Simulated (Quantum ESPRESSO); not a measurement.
A working Quantum ESPRESSO input for ZnS (P6_3mc, 20 atoms in the cell) (DFT, PBE, plane waves, PSlibrary PAW (PBE) pseudopotentials):

```fortran
&CONTROL
 calculation = 'scf'
 prefix = 'pwscf'
 outdir = './work'
 pseudo_dir = './'
 tprnfor = .true.
 tstress = .true.
/
&SYSTEM
 ibrav = 0
 nat = 20
 ntyp = 2
 ecutwfc = 50
 ecutrho = 300
 occupations = 'smearing'
 smearing = 'gauss'
 degauss = 0.000734986
/
&ELECTRONS
 conv_thr = 1e-10
/
ATOMIC_SPECIES
Zn    65.3800  Zn.pbe-dn-kjpaw_psl.1.0.0.UPF
S     32.0600  S.pbe-n-kjpaw_psl.1.0.0.UPF
CELL_PARAMETERS {angstrom}
   3.864430259     0.000000000     0.000000000
  -1.932215130     3.346694776     0.000000000
   0.000000000     0.000000000    31.609536000
ATOMIC_POSITIONS {angstrom}
Zn    1.932215130    1.115564925    6.321907200
Zn    0.000000000    2.231129850   22.126675200
Zn    0.000000000    0.000000000   25.287628800
Zn    0.000000000    0.000000000    9.482860800
Zn    1.932215130    1.115564925   28.448582400
Zn    0.000000000    2.231129850   12.643814400
Zn    0.000000000    2.231129850    3.164114554
Zn    1.932215130    1.115564925   18.968882554
Zn    0.000000000    0.000000000    0.003160954
Zn    0.000000000    0.000000000   15.807928954
S     1.932215130    1.115564925    8.689461446
S     0.000000000    2.231129850   24.494229446
S     0.000000000    0.000000000    2.370715200
S     0.000000000    0.000000000   18.175483200
S     1.932215130    1.115564925   21.336436800
S     0.000000000    2.231129850    5.531668800
S     0.000000000    0.000000000   27.655183046
S     0.000000000    0.000000000   11.850415046
S     0.000000000    2.231129850   15.017690554
S     1.932215130    1.115564925   30.822458554
K_POINTS {automatic}
4 4 1  1 1 1
```

The run converged in 14 iterations: free energy E − TS -42195.7323 eV; top of the valence band (on the code's own zero) 5.22 eV; gap on the k-point mesh 3.01 eV; pressure -1.79 GPa; largest force (vector length) 0.020 eV/Å. Each of these slips is then made, one at a time:

(1)
```diff
- ecutwfc = 50
- ecutrho = 300
+ ecutwfc = 10
+ ecutrho = 60
```

(2)
```diff
-S     32.0600  S.pbe-n-kjpaw_psl.1.0.0.UPF
+S     32.0600  S.pbe.UPF
```

(3)
```diff
+ electron_maxstep = 3
```

**Question.** What happens in each case?

**Answer.** 
(1) A basis or grid far too coarse for these potentials. The run converged in 29 iterations without an error; against the sound input the free energy goes up by 192 eV/atom, the pressure goes from -1.79 to -1944 GPa, the largest force goes from 0.020 to 0.994 eV/Å and no clean gap remains on the mesh (levels overlap or are partly filled), against 3.01 eV before.

(2) A potential or basis that cannot be found. The program stopped before any SCF iteration.
```
Error in routine readpp (1):
file ./S.pbe.UPF not found
```

(3) An iteration limit that is too low. The run ended unconverged after 3 iterations.

The starting cell comes from a database of computed structures (which also holds hypothetical and non-ambient phases and stackings), without a prior relaxation at this level. Its lattice was rescaled by a random factor within 2.5 % of one. The shifted mesh does not hold Γ, so a gap read on it misses any band edge there.

Left out of this page: 4 runs of the series outside the window shown, repeating another row's setting, or not comparable.
